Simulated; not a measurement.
Predicting one run from its neighbours: the energy against the mesh, BAs (R3m, 2 atoms in the cell)

```xyz
2
Lattice="0.0000 2.3828 2.3828 2.3828 0.0000 2.3828 2.3828 2.3828 0.0000" Properties=species:S:1:pos:R:3 pbc="T T T"
B      0.0289     0.0289     0.0289
As     1.1914     1.1914     1.1914
```

Method: PBE (plane waves, PAW).

Base settings: basis.ecutwfc = 420 eV; kpoints.mp_grid.grid = 9 9 9; hamiltonian.xc = pbe; hamiltonian.pseudopotentials = {kind: paw} (the program's default PAW files); scf.occupations.method = fermi_dirac; scf.occupations.width = 0.02 eV.

The last step of the ladder, which sets the zero, is kpoints.mp_grid.grid = 26 26 26.

The starting cell has typed, rounded lattice constants, without a prior relaxation at this level. Its lattice was rescaled by up to half a per cent. One atom was moved a little off its site on purpose. In the cell shown, with a pressure of about 4 GPa the cell is away from its equilibrium volume at this level.

The meshes are centred on Γ.

In a gapped crystal the sum over the mesh converges exponentially with the size of the supercell that the mesh stands for: ln(ΔF) = a + b·N.

| kpoints.mp_grid.grid | divisions along the first axis | F less the last step's (meV/atom) | ln of it |
|---|---|---|---|
| 4 4 4 | 4 | 90.15 | 4.501 |
| 5 5 5 | 5 | 28.38 | 3.346 |
| 6 6 6 | 6 | ? | ? |
| 7 7 7 | 7 | 3.45 | 1.238 |
| 8 8 8 | 8 | 1.31 | 0.270 |

Problem. Fit the line to the 4 rows given and predict the withheld one.

Solution. Means: x̄ = 6.0000, ȳ = 2.3388. Σ(x − x̄)(y − ȳ) = -10.57 and Σ(x − x̄)² = 10.00, so b = -1.057 and a = ȳ − b·x̄ = 8.6808; each further division cuts the miss by a factor of 2.9. The largest residual of the fitted rows is 0.050. At x = 6 the line gives 2.339, that is 10.4 meV/atom. The run gave 9.62 meV/atom, a miss of 0.78 meV/atom (8 %). The table is a window of a longer ladder. The rows were chosen because the form fits them, the withheld one included, so this shows the method and is no test of the form.

Left out of this page: 11 runs of the series outside the window shown, repeating another row's setting, or not comparable.

Keys are those of the program.
